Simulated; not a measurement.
Band offsets of CdS less MgSe at a (001) junction, both in the zinc blende type (MgSe and CdS held in this type, which need not be the stable form) on the lattice of MgSe, plain interfaces, from a 6/6 superlattice relaxed at PBE. Every level ran on that geometry; hybrids on coarser meshes.

Levels used, each named beside its values: PBE (plane waves to 420 eV, PAW); r2SCAN (plane waves to 500 eV, PAW); HSE06 (plane waves to 420 eV, PAW). Geometries and values that name no level are of the first. No spin–orbit coupling; PBE gaps are too small against experiment. Its k-point mesh 6×6×1, Fermi–Dirac width 0.01 eV. HSE06 ran on meshes of its own (5×5×4, 4×4×1); its edges and gaps are taken over the mesh and over extra points off it, mostly where PBE has its edges.

| level | valence offset (eV) | conduction offset (eV) | alignment |
|---|---|---|---|
| PBE | +0.34 | – | – |
| r2SCAN | +0.36 | -1.45 | type I |
| HSE06 | ? | ? | – |

Question: Fill in the missing entries.

Answer: 
- HSE06, valence offset (eV): +0.30
- HSE06, conduction offset (eV): -1.23

Against the last row, PBE's valence offset differs by +0.04 eV (PBE less that row).
